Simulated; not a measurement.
## What ↑↓↑↓↑↓ start, q = (0, 1/2, 1/2), 8 atoms does to AlNi3

Start from AlNi₃ in the Cu3Au type structure (space group Pm-3m, No. 221; a = 3.526 Å; ferromagnetic).

The change: the moments start antiparallel in the pattern ↑↓↑↓↑↓ in a 8-atom cell (cell doubled with q = (0, 1/2, 1/2) in the reciprocal basis of the base), and the cell is relaxed again.

Method: DFT with r2SCAN, PAW potentials and a 500 eV plane-wave cutoff, no spin-orbit coupling. Γ-centred 12×12×12 mesh, Fermi–Dirac width 0.05 eV, for the changed cell.

| quantity | base | changed | shift |
|---|---|---|---|
| volume per atom | 10.96 Å³ | 10.93 Å³ | -0.03 Å³ |
| space group (of the atoms, moments ignored) | Pm-3m (No. 221) | Pm-3m (No. 221) | – |
| shortest interatomic distance | 2.493 Å | 2.491 Å | -0.0027 Å |
| energy relative to the base (σ→0) (to 0.01 eV only: unlike meshes or grids) | 0.00 eV/atom | +0.02 eV/atom | +0.02 eV/atom |
| band gap | zero | zero | – |
| magnetic state | ferromagnetic | non-magnetic | – |
| largest site moment | 0.36 μB | 0.00 μB | -0.36 μB |

Final structure (cubic within 0.01 Å; the slight difference between the cell edges is left over from relaxing in the doubled cell, not a real distortion):

```
AlNi3
1.0
    3.52340     0.00000     0.00000
    0.00000     3.52340     0.00000
    0.00000     0.00000     3.52125
Ni Al
3 1
Direct
  0.50000   0.50000   0.00000
  0.50000   0.00000   0.50000
  0.00000   0.50000   0.50000
  0.00000   0.00000   0.00000
```

Cost of the whole job for the changed cell (relaxation, final SCF and bands): roughly 40 core-minutes.

Other magnetic orders, which the real material may have, were not ruled out. Stability against distortions was not tested. Seeded moments were not kept for ↑↓↑↓↑↓ start, q = (0, 1/2, 1/2), 8 atoms. Spin-polarised in the final run: base; the other runs are not.
